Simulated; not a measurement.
Impurities on the B site of zinc-blende BP. The bounds on chemical potentials count only the phases computed here; "not settled" covers levels within 0.1 eV of a band edge and carriers that are partly localised.

These are PBE, PAW (plane waves to 420 eV) values and carry that method's errors. Cell and caveats: 64-site cell; 2×2×2 shifted k-points; no spin–orbit coupling; no Hubbard U; finite-size errors of tenths of an eV; flagged in the runs: for some of the defects a doubtful potential alignment.

```tsv
impurity	neighbours in the neutral state (Å)	moment (μB)	E_f of the neutral state (eV; limit and bounding phases)	levels above the VBM (eV)
Ga	P 2.20, P 2.20, P 2.20, P 2.20	not spin-polarised	2.10 (B-rich, B12P2 (R-3m), B6P (R-3m), zinc-blende GaP)	neutral state alone run
Si	P 2.18, P 2.18, P 2.18, P 2.18	1.0	2.28 (P-rich, SiP2 (Pbam))	shallow donor
In	P 2.32, P 2.32, P 2.32, P 2.32	not spin-polarised	4.24 (P-rich, zinc-blende InP)	neutral state alone run
Ti	P 2.28, P 2.28, P 2.28, P 2.28	1.0	6.50 (B-rich, B12P2 (R-3m), B6P (R-3m), TiB2 (P6/mmm))	(+1/0) 0.51
```

Deep levels: Ti. Shallow donors: Si. Shallow acceptors: none. No level in the gap: none. Not decided here: Ga, In.
